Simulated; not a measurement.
```
AlAs
1.0
    0.00000     2.83821     2.83821
    2.83821     0.00000     2.83821
    2.83821     2.83821     0.00000
Al As
1 1
Direct
  0.00000   0.00000   0.00000
  0.75000   0.75000   0.75000
```

The numbers are results of r2SCAN with spin-orbit coupling, rigid bands (plane waves, PAW), not measurements. How the cell was made: cell and atoms relaxed with r2SCAN.

Predict the electron conductivity mass (n e² τ/σ) at 300 K, by direction if it differs.

0.33 mₑ.

What conductivity effective mass do dilute holes have at 300 K?

0.59 mₑ.

And the band gap?

1.72 eV at this level; semilocal functionals usually fall short of the measured gap.

Rigid bands, one relaxation time for all states, no polarons.
